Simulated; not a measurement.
Results of r²SCAN-D4 (PAW) for spinel CdAl2O4.

Numerical settings: plane-wave cutoff 560 eV, 8×8×8 k mesh, Fermi–Dirac smearing 0.01 eV, scalar-relativistic PAW data made under PBE.

Cell (relaxed at this level):

```yaml
crystal:
  lattice:
    - [0.00000, 4.17724, 4.17724]
    - [4.17724, 0.00000, 4.17724]
    - [4.17724, 4.17724, 0.00000]
  atoms:
    - { symbol: Al, position: [0.62500, 0.12500, 0.62500] }
    - { symbol: Al, position: [0.12500, 0.62500, 0.62500] }
    - { symbol: Al, position: [0.62500, 0.62500, 0.12500] }
    - { symbol: Al, position: [0.62500, 0.62500, 0.62500] }
    - { symbol: Cd, position: [0.00000, 0.00000, 0.00000] }
    - { symbol: Cd, position: [0.25000, 0.25000, 0.25000] }
    - { symbol: O, position: [0.39513, 0.81461, 0.39513] }
    - { symbol: O, position: [0.43539, 0.85487, 0.85487] }
    - { symbol: O, position: [0.39513, 0.39513, 0.81461] }
    - { symbol: O, position: [0.85487, 0.43539, 0.85487] }
    - { symbol: O, position: [0.39513, 0.39513, 0.39513] }
    - { symbol: O, position: [0.85487, 0.85487, 0.85487] }
    - { symbol: O, position: [0.81461, 0.39513, 0.39513] }
    - { symbol: O, position: [0.85487, 0.85487, 0.43539] }
```

### Question
Give the computed bulk modulus B0, band gap and pressure derivative B′ of the bulk modulus.

### Answer

bulk modulus B0: 199 GPa
band gap: 3.46 eV
pressure derivative B′ of the bulk modulus: 4.2

Spin–orbit coupling is not included.
